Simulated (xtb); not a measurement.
xtb 6.7.1, GFN2-xTB: Mg(Br)(fmdH)(tmeda) (C[N]1(C)CC[N](C)(C)->[Mg]<-12([Br])[NH]C=[NH]->2), 32 atoms. The geometry is a generated start, not checked to be a minimum at this level.

- run flags = --grad
- method = GFN2-xTB
- --acc = 1 (default)
- --etemp (K) = 300 (default)
- basis functions = 83
- valence electrons = 76

One run each on 1 thread. Values of broydamp tried: 0.02, 0.05, 0.1, 0.2, 0.4 (default), 0.6, 0.8, 1.

Problem. Which value of broydamp needs the fewest SCC iterations, and what happens away from it?

Solution. Fewest SCC iterations, within one of each other: 0.4 (default) with 16, 0.6 with 16, 0.8 with 17. The count rises to 28 at 0.02. All converge to one solution.

| broydamp | SCC iterations | end |
|---|---|---|
| 0.02 | 28 | same solution |
| 0.05 | 24 | same solution |
| 0.1 | 22 | same solution |
| 0.2 | 18 | same solution |
| 0.4 (default) | 16 | same solution |
| 0.6 | 16 | same solution |
| 0.8 | 17 | same solution |
| 1 | 18 | same solution |
